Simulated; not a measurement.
## Effect of Si → Mn on SiSe2

The parent structure is SiSe2 (space group Ibam, No. 72; a = 6.301 Å, b = 9.302 Å, c = 5.856 Å; made of chains).

It is then changed as follows: full substitution Si → Mn; the structure is relaxed again.

Computed with PBEsol (plane waves to 420 eV, PAW, no SOC). k-mesh 12×12×12 (Γ-centred); smearing 0.05 eV (Fermi–Dirac), for the changed cell.

```csv
quantity,base,changed,shift
density,3.60 g/cm³,5.10 g/cm³,+1.50 g/cm³
space group,Ibam (No. 72),Ibam (No. 72),–
shortest interatomic distance,2.289 Å,2.215 Å,-0.074 Å
band gap,1.65 eV,zero,–
magnetic state,not spin-polarised,ferromagnetic,–
largest site moment,0.00 μB,0.53 μB,+0.53 μB
```

Cost of the whole job for the changed cell (relaxation, final SCF and bands): roughly 28 core-minutes.

The changed cell is in a low-moment ferromagnetic state, unusual for tetrahedral Mn in a selenide. High-spin states and other magnetic orders were not ruled out; a high-spin state would have longer bonds and a lower density. Whether these cells are dynamically stable was not tested. As relaxed here, MnSe2 is a hypothetical phase, not in the database extracts checked. No dispersion term is included in the PBEsol runs.

The program is a code for electronic structure.
